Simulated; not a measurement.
Input:

A slab with vacuum along the third vector:

```yaml
crystal:
  lattice:
    - [2.71181, 0.00000, 0.00000]
    - [-1.35590, 2.34849, 0.00000]
    - [0.00000, 0.00000, 28.00000]
  atoms:
    - { symbol: O, position: [0.66667, 0.33333, 0.23766] }
    - { symbol: Be, position: [0.33333, 0.66667, 0.23819] }
    - { symbol: O, position: [0.33333, 0.66667, 0.34157] }
    - { symbol: Be, position: [0.66667, 0.33333, 0.34149] }
    - { symbol: O, position: [0.66667, 0.33333, 0.44712] }
    - { symbol: Be, position: [0.33333, 0.66667, 0.44712] }
    - { symbol: O, position: [0.33333, 0.66667, 0.55258] }
    - { symbol: Be, position: [0.66667, 0.33333, 0.55256] }
    - { symbol: O, position: [0.66667, 0.33333, 0.65844] }
    - { symbol: Be, position: [0.33333, 0.66667, 0.65854] }
    - { symbol: O, position: [0.33333, 0.66667, 0.76263] }
    - { symbol: Be, position: [0.66667, 0.33333, 0.76211] }
```

Set-up: 12 atoms, Be6O6, 14.7 Å thick at the start; mesh 11x11x1; 0.025 eV smearing; dipole correction on; single point; on the structure that PBE left under its start's symmetry; no spin, no spin-orbit, no U.

Q: Estimate the surface energy (mean of two unlike faces) that r2SCAN, at the PBE geometry run with an electronic-structure code returns for this input.

A: 2.26 J/m²

Q: Estimate the highest filled level below the top vacuum level that r2SCAN, at the PBE geometry returns for this input.

A: 7.17 eV

Q: Predict the gap of the slab on its k-mesh from r2SCAN, at the PBE geometry.

A: 6.06 eV
